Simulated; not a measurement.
Consider the surface energy of the Mg(0001) slab, the mean of its two faces. Reaction: 9 Mg (hcp) → cell A.

A: a slab of Mg (hcp, P6₃/mmc) cut along (0001), 9 atoms, hexagonal cell of 3.19 Å (8.8 Å²), symmetry P-6m2, 20.8 Å thick under 16 Å of vacuum, in-plane vectors held at the crystal's; planes from bottom to top: Mg × 9; all atoms within 0.5 Å of the crystal's sites, so no reconstruction; spin state with PBE: run without spin.

Setting: static, neutral cells (PAW) whose structures rest at the PBE level. The program runs with its PAW set soft_1. Other levels take these structures. The lattices are those relaxed with PBE, so at other levels the solids can be strained, which adds to the spread. No level here includes a dispersion term: those computed with PBE (D3(BJ)) and r2SCAN (D4) are taken off, and the other levels were run without one.

Measured surface energy, not of this face alone: 0.79 J/m² (polycrystalline surface; as tabulated in arXiv:1107.0544). It is no value for one ideal face, so it sets the scale and ranks no level.

**Question.** What do the levels (PBE, LDA, PBEsol, RPBE, r2SCAN) give beside the measured value?

**Answer.** 
| Functional | computed (J/m²) | computed less measured |
|---|---|---|
| PBE | 0.54 | -0.25 |
| LDA | 0.63 | -0.16 |
| PBEsol | 0.62 | -0.17 |
| RPBE | 0.48 | -0.31 |
| r2SCAN | 0.61 | -0.18 |

The levels span 0.15 J/m², from RPBE (0.48) to LDA (0.63).
